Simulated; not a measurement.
```
CELL_PARAMETERS angstrom
     17.00000     0.00000     0.00000
      0.00000    17.00000     0.00000
      0.00000     0.00000     2.87642
ATOMIC_POSITIONS crystal
  Ti 0.23200 0.49511 0.00000
  Ti 0.23198 0.62667 0.50000
  Ti 0.36237 0.38407 0.00000
  Ti 0.36539 0.52125 0.50000
  Ti 0.35970 0.66749 0.00000
  Ti 0.50000 0.33872 0.50000
  Ti 0.50000 0.47520 0.00000
  Ti 0.50000 0.62027 0.50000
  Ti 0.63763 0.38407 0.00000
  Ti 0.63461 0.52125 0.50000
  Ti 0.64030 0.66749 0.00000
  Ti 0.76800 0.49511 0.00000
  Ti 0.76802 0.62667 0.50000
```

All values below come from PBE (plane waves to 420 eV, PAW). Mesh 1×1×14. No spin polarisation, so a magnetic state wasn't tested. Isolated but for its images some 11 Å away. A model structure. It keeps the symmetry and period of its start, so it need not be a minimum against all distortions. Buckling under compression is shut out by symmetry and the short period.

Question: Say what this body is, and give its properties.

Answer: Bare Ti wire along [0001], 13 atoms a period. An idealised model, cut from the bulk lattice.
| Item | Result |
|---|---|
| largest distance between nuclei across the axis | 9.38 Å |
| energy over the bulk Ti | +891 meV/atom |
| PBE gap | none (under 0.01 eV) |
| axial stiffness dF/dε | 68 nN |
